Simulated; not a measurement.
**A computed series for PbTiO3: carrier doping**

Start from PbTiO₃ (space group P4mm, No. 99).

```
PbTiO3
1.0
    3.83905     0.00000     0.00000
    0.00000     3.83905     0.00000
    0.00000     0.00000     4.78148
Ti Pb O
1 1 3
Direct
  0.50000   0.50000   0.48107
  0.00000   0.00000   0.04008
  0.50000   0.50000   0.84497
  0.50000   0.00000   0.36994
  0.00000   0.50000   0.36994
```

Carriers are added at fixed cell with a uniform background; the Fermi–Dirac width is that of 300 K.

Calculations: PBE (plane waves to 420 eV, PAW, spin-orbit coupling left out).

Notes on the quantities. Fermi level from band edge: Fermi level relative to the doped band's edge (positive inside the band; to 0.05 eV).

| hole density (10^21 cm⁻³) | Fermi level from band edge (eV) |
|---|---|
| 3 | 0.50 |
| 7 | 0.70 |
| 10 | ? |
| 20 | 1.15 |

Task: Fit E_F = C n^s, fitted as a line in log–log form (a parabolic band gives s = 2/3) to the rows shown and predict the withheld row.

Result: Least squares on the printed values gives C = 0.30 eV, s = 0.44 (largest residual 0.02 eV); this predicts 0.84 eV, and the run gives 0.85 eV, in agreement.

Charged cell with a jellium background: band edges are those of the host's band count, energies are not comparable with the neutral cell, and many-body gap narrowing is missing. Stability against distortions was not tested. The final runs are not spin-polarised.

The program is a quantum-chemistry and plane-wave code.
